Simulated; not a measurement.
Starting structure for the (11-21) surface of hcp Co, ferromagnetic in its 1x1 cell, outermost plane spacing 0.60 Å in the ideal cut.

```xyz
17
Lattice="4.3179 0.0000 0.0000 2.1589 4.2209 0.0000 0.0000 0.0000 26.0000" Properties=species:S:1:pos:R:3 pbc="T T T"
Co     3.5982     3.2577     8.2365
Co     0.7196     1.3313     8.8320
Co     5.7571     3.6258     9.4274
Co     2.8786     1.6994    10.0228
Co     3.5982     3.9938    10.6183
Co     5.0375     2.0675    11.2137
Co     3.5982     0.1411    11.8091
Co     2.8786     2.4356    12.4046
Co     1.4393     0.5092    13.0000
Co     5.0375     2.8036    13.5954
Co     3.5982     0.8773    14.1909
Co     2.8786     3.1717    14.7863
Co     1.4393     1.2454    15.3817
Co     5.0375     3.5398    15.9772
Co     3.5982     1.6134    16.5726
Co     2.8786     3.9079    17.1680
Co     1.4393     1.9815    17.7635
```

Computed with PBE (plane waves to 420 eV, PAW).

Set-up: 17 atoms, 9.5 Å thick at the start (thin: gaps and levels are the slab's own); mesh 10x9x1; 0.1 eV smearing; dipole correction on; all atoms relaxed; no symmetry held; spin-polarised, no spin-orbit, no U.

Problem. Which atoms move most when this structure relaxes, how far, and what energy is gained?

Solution. the energy falls by 0.23 eV. Moves over a fifth of the largest (Å, atoms counted from 1):

```
atom     Δx     Δy     Δz
----  -----  -----  -----
Co1    0.06   0.05   0.14
Co17   0.06  -0.06  -0.14
Co2   -0.02  -0.01   0.07
Co14  -0.01   0.00   0.06
Co16  -0.02   0.01  -0.07
Co4   -0.01   0.00  -0.06
```

Path of the relaxation:

```csv
step,E − E_final (eV),largest force component (eV/Å)
1,0.226,0.933
2,0.094,0.570
3,0.007,0.132
4,0.002,0.036
5,0.000,0.018
```
